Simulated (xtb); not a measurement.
xtb 6.7.1, GFN2-xTB: Ga2(mu-Cl)2(Cl)4 ([Cl][Ga]([Cl])[Cl].[Cl][Ga]([Cl])[Cl]), 8 atoms. The geometry is a generated start, not checked to be a minimum at this level.

| Property | Result |
|---|---|
| run flags | --grad |
| method | GFN2-xTB |
| --acc | 1 (default) |
| --etemp (K) | 300 (default) |
| basis functions | 80 |
| valence electrons | 48 |

```xyz
8

Ga     1.6261    -0.0084     0.0033
Ga    -1.6266     0.0100    -0.0016
Cl     0.0075     1.6396     0.0125
Cl     2.5910    -0.0064     1.8484
Cl     2.5747    -0.0184    -1.8499
Cl    -0.0078    -1.6387     0.0054
Cl    -2.5969    -0.0020     1.8414
Cl    -2.5679     0.0243    -1.8596
```

One run each on 1 thread. Values of broydamp tried: 0.02, 0.05, 0.1, 0.2, 0.4 (default), 0.6, 0.8, 1.

How does the count of SCC iterations change with broydamp, and where is it least?

Fewest SCC iterations, within one of each other: 0.4 (default) with 15, 0.6 with 14, 0.8 with 15, 1 with 15. The count rises to 25 at 0.02. All converge to one solution.

```
broydamp       SCC iterations            end
-------------  --------------  -------------
0.02                       25  same solution
0.05                       23  same solution
0.1                        23  same solution
0.2                        20  same solution
0.4 (default)              15  same solution
0.6                        14  same solution
0.8                        15  same solution
1                          15  same solution
```
